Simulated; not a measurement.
PbTiO3 under a change: isotropic strain −0.68 %

The parent structure is PbTiO3 in the cubic perovskite structure (space group Pm-3m, No. 221; a = 3.936 Å).

Perturbation: the cell is scaled by 0.9932 in all directions; the atoms relax in the strained cell.

The values are results of plane-wave PAW DFT at the r2SCAN level (unnamed code 500 eV), no spin-orbit coupling, earlier PAW set, not measurements. Γ-centred 8×8×8 mesh, Fermi–Dirac width 0.05 eV.

The volume per atom falls by 0.25 Å³ to 11.94 Å³ and the space group is still Pm-3m (No. 221). The shortest interatomic distance drops by 0.0134 Å, from 1.968 Å to 1.954 Å and the energy rises by 3.1 meV/atom. The pressure goes from zero to 4.13 GPa and the band gap shrinks by 0.03 eV to 1.90 eV. The width of the top valence band grows by 0.07 eV to 1.38 eV and the hole mass remains 0.24 mₑ along k, 0.76 mₑ across (at X). The valley order (the lowest conduction-band minima on the path, energy above the VBM, named in the base's zone) becomes Γ 1.90 eV; a point along ⟨100⟩, about 0.1 Å⁻¹ from Γ 1.90 eV; X along ⟨100⟩ 1.91 eV (base: Γ 1.93 eV).

Final structure:

```xyz
5
Lattice="3.9087 0.0000 0.0000 0.0000 3.9087 0.0000 0.0000 0.0000 3.9087" Properties=species:S:1:pos:R:3 pbc="T T T"
Pb     0.0000     0.0000     0.0000
Ti     1.9544     1.9544     1.9544
O      0.0000     1.9544     1.9544
O      1.9544     1.9544     0.0000
O      1.9544     0.0000     1.9544
```

With Pb present, leaving out spin-orbit coupling can change the band edges. Effective masses come from finite differences of ±0.01 Å⁻¹. Along k means along the line from Γ to the band edge. No phonon test of stability was made. The final runs are not spin-polarised. Many cubic perovskites are stable only at high temperature; tilts and polar distortions were not tested. This is not the structure that PbTiO3 has at room temperature and ambient pressure.
